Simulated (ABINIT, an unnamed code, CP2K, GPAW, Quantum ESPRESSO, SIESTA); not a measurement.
# One structure in several programs: TiSi2 (Fddd, 6 atoms in the cell)

Self-consistent single point.

```
TiSi2
1.0
    0.00000     4.20892     4.35754
    2.44256     0.00000     4.35754
    2.44256     4.20892     0.00000
Ti Si
2 4
Direct
  0.50000   0.50000   0.50000
  0.75000   0.75000   0.75000
  0.83743   0.16257   0.83743
  0.16257   0.83743   0.16257
  0.41257   0.08743   0.41257
  0.08743   0.41257   0.08743
```

All programs got the same cell, k-point mesh and kind of occupations (in the unnamed code's words: kpoints.mp_grid.grid = 7 7 7; scf.occupations.method = gaussian; scf.occupations.width = 0.0147 Ry); potentials, basis and cutoffs are each program's usual ones.

```csv
code,model,pressure (GPa),largest force (eV/Å),k-points,cutoff
GPAW,"PBE, GPAW PAW datasets PBE (gpaw-data 1.0.1)",-6.19,0.017,64,800 eV
SIESTA,"GGA PBE, numerical atomic orbitals TZP, PseudoDojo PBE standard norm-conserving potentials (rewritten from UPF to PSML)",-6.92,0.034,172,grid 400 Ry
Quantum ESPRESSO,"PBE, PseudoDojo stringent norm-conserving (PBE) pseudopotentials",-6.63,0.018,64,85 Ry
unnamed code,"PBE, PAW files",-6.65,0.016,64,default
CP2K,"PBE, GPW, DZVP-MOLOPT-SR-GTH basis, GTH-PBE potentials (GTH_POTENTIALS)",-6.11,0.016,172,grid 600 Ry
ABINIT,"PBE, norm-conserving pseudopotentials (PseudoDojo nc-sr-05 PBE standard)",-6.63,0.018,64,42 Ha
```

The spread over the programs that give each value: pressure within 0.81 GPa; largest force within 0.018 eV/Å.

The starting cell comes from a database of computed structures (which also holds hypothetical and non-ambient phases and stackings), without a prior relaxation at this level. Its lattice was rescaled by a random factor within 2.5 % of one. On the unnamed code's run: Spin polarisation is off. In the base run, with a pressure of about -7 GPa the cell is away from its equilibrium volume at this level.

Problem. Why do the programs differ, and what cannot be compared?

Solution. Differences of this kind can come from the potentials, where these differ, and from what each basis and cutoff leave unconverged. The zero of total energies and Fermi levels follows the potentials and each program's conventions, so they are not compared here. SIESTA and CP2K use small atom-centred bases, whose incompleteness enters pressures, forces and empty levels differently from a plane-wave cutoff. The unnamed code's pressure is given at a fixed set of plane waves, as the other plane-wave codes print theirs. The unnamed code's smearing width of 0.0147 Ry is the same as the others' 0.2 eV to within rounding, so it does not explain the differences. The programs reduce the same mesh by symmetry to different extents, which changes the work and not the result.

Left out of this page: Elk and FLEUR (not drawn, or without a comparable value).

The unnamed code is a first-principles code.

Keys are those of the unnamed code.
